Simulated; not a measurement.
# AlAs: biaxial strain −3.06 %, plane normal [001], relaxed out of plane

The parent structure is AlAs in the zinc blende structure (space group F-43m, No. 216; a = 5.6780 Å). Axes: x, y, z lie along the cube axes.

Perturbation: compressive biaxial strain of 3.06 % in the plane normal to [001], as in epitaxy on a mismatched substrate; the out-of-plane cell vector and the atoms relax.

All numbers come from Kohn–Sham DFT with the r2SCAN functional, run with PAW and 500 eV plane waves, without spin-orbit coupling. Γ-centred 10×10×10 mesh, Fermi–Dirac width 0.05 eV.

The volume per atom decreases by 0.77 Å³ to 22.11 Å³ and the space group becomes I-4m2 (No. 119) (base: F-43m (No. 216)). The shortest interatomic distance decreases by 0.026 Å (2.459 Å → 2.433 Å) and the energy increases by 17 meV/atom. The pressure (mean of the normal stresses, compression positive) goes from zero to 2.70 GPa and the band gap drops by 0.27 eV (1.82 eV → 1.55 eV). The gap character amounts to indirect, Γ → X and the smallest direct gap goes up by 0.15 eV, from 2.63 eV to 2.78 eV. The valence-band top at Γ (three highest levels, from the VBM) changes from 0.00, 0.00, 0.00 eV to 0.00, 0.00, -0.34 eV and the valley order (the lowest conduction-band minima on the path, energy above the VBM, named in the base's zone) changes from X along ⟨100⟩ 1.82 eV; L along ⟨111⟩ 2.62 eV; Γ 2.63 eV to X along [010] 1.55 eV; X along [001] 1.87 eV; L along [111] 2.55 eV; Γ 2.78 eV. The out-of-plane strain is +2.82 % and the ratio −ε⊥/ε∥ is 0.92. The mean in-plane stress (compression positive) amounts to +4.0 GPa.

Cost of the whole job for the changed cell (relaxation, final SCF and bands): roughly 80 core-seconds.

Whether these cells are dynamically stable was not tested. Labels are those of the standard path for the cell's own space group.
